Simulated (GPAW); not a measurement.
GPAW run on Rb₃Ge (I4/mmm, 4 atoms in the cell): self-consistent single point.

Method of the run: LDA (Perdew-Wang 92), GPAW PAW datasets LDA (gpaw-data 1.0.1) (plane waves; GPAW).

The change in words: lattice scaled by 0.98. Reference geometry:
```yaml
crystal:
  lattice:
    - [-3.14943, 3.14943, 4.86351]
    - [3.14943, -3.14943, 4.86351]
    - [3.14943, 3.14943, -4.86351]
  atoms:
    - { symbol: Rb, position: [0.75000, 0.25000, 0.50000] }
    - { symbol: Rb, position: [0.25000, 0.75000, 0.50000] }
    - { symbol: Rb, position: [0.50000, 0.50000, 0.00000] }
    - { symbol: Ge, position: [0.00000, 0.00000, 0.00000] }
```

Reference input (self-consistent single point, DFT LDA (Perdew-Wang 92), plane waves, GPAW PAW datasets LDA (gpaw-data 1.0.1)): mode = pw; ecut = 600 eV; xc = LDA; kpts = 6 6 6; mesh shift (steps) = 0 0 0; occupations.name = fermi-dirac; occupations.width = 0.05 eV; nbands = -8; symmetry.symmorphic = false; symmetry.tolerance = 0.0005; maxiter = 120. This run's input differs from it in these lines:

```diff
@@ -5,5 +5,5 @@
 atoms = Atoms(['Rb', 'Rb', 'Rb', 'Ge'],
-              cell=[[-3.149427, 3.149427, 4.863513],
-                    [3.149427, -3.149427, 4.863513],
-                    [3.149427, 3.149427, -4.863513]],
+              cell=[[-3.086438, 3.086438, 4.766243],
+                    [3.086438, -3.086438, 4.766243],
+                    [3.086438, 3.086438, -4.766243]],
               scaled_positions=[[0.750000, 0.250000, 0.500000],
```

Output (repeated stretches shortened):

```
     iter     time        total  log10-change:
                         energy   eigst   dens
iter:   1 --:--:--    -8.840029
iter:   2 --:--:--    -8.555716   -2.69  -1.11
iter:   3 --:--:--    -7.719506   -2.11  -1.16
iter:   4 --:--:--    -7.684630   -3.47  -1.47
iter:   5 --:--:--    -7.626214   -2.72  -1.56
iter:   6 --:--:--    -7.627880   -3.64  -2.20
iter:   7 --:--:--    -7.621216c  -3.63  -2.17
iter:   8 --:--:--    -7.621300c  -5.01  -2.83
iter:   9 --:--:--    -7.621309c  -6.11  -2.92
iter:  10 --:--:--    -7.621134c  -5.40  -3.03
iter:  11 --:--:--    -7.621150c  -6.91  -3.58
iter:  12 --:--:--    -7.621143c  -7.31  -3.61
iter:  13 --:--:--    -7.621130c  -6.54  -3.77
iter:  14 --:--:--    -7.621149c  -6.81  -3.87
iter:  15 --:--:--    -7.621146c  -8.60c -4.56c
Converged after 15 iterations.

Dipole moment: (-0.000000, 0.000000, -0.000000) |e|*Ang

Energy contributions relative to reference atoms: (reference = -300038.087845)

Kinetic:         +4.122610
Potential:       -1.638654
External:        +0.000000
XC:             -10.011525
Entropy (-ST):   -0.072631
Local:           -0.057261
SIC:             +0.000000
--------------------------
Free energy:     -7.657462
Extrapolated:    -7.621146

Showing only first 2 kpts
 Kpt  Band  Eigenvalues  Occupancy
  0    13      2.45704    1.99731
  0    14      2.74156    1.42996
  0    15      2.80321    0.84460
  0    16      2.80321    0.84460

  1    13      1.86703    2.00000
  1    14      2.78283    1.04714
  1    15      2.82095    0.67784
  1    16      3.59106    0.00000

Fermi level: 2.78755

No gap
No difference between direct/indirect transitions
Energy (eV): -7.621146

Forces in eV/Ang:
  0 Rb    0.00000    0.00000    0.00000
  1 Rb    0.00000    0.00000    0.00000
  2 Rb   -0.00000   -0.00000    0.00000
  3 Ge    0.00000    0.00000    0.00000

Stress tensor:
     0.007476     0.000000     0.000000
     0.000000     0.007476     0.000000
     0.000000     0.000000     0.007924
Stress (GPa, Voigt): [1.1978 1.1978 1.2695 0.     0.     0.    ]
```

The run converged in 15 iterations. Both it and the reference are spin-paired; with an odd number of electrons (31) and partly filled, closely spaced levels at the Fermi level, a magnetic state may lie lower, and none was tried. GPAW prints stress with tension positive. Against the reference run the free energy drops by 23.6 meV/atom and the pressure goes from -1.48 to -1.22 GPa.

The starting cell comes from a database of computed structures (which also holds hypothetical and non-ambient phases and stackings), without a prior relaxation at this level. Its lattice was rescaled by a random factor within 2.5 % of one. For this run, on top of that: lattice scaled by 0.98.

Cost on one core of a shared machine: roughly 50 s.
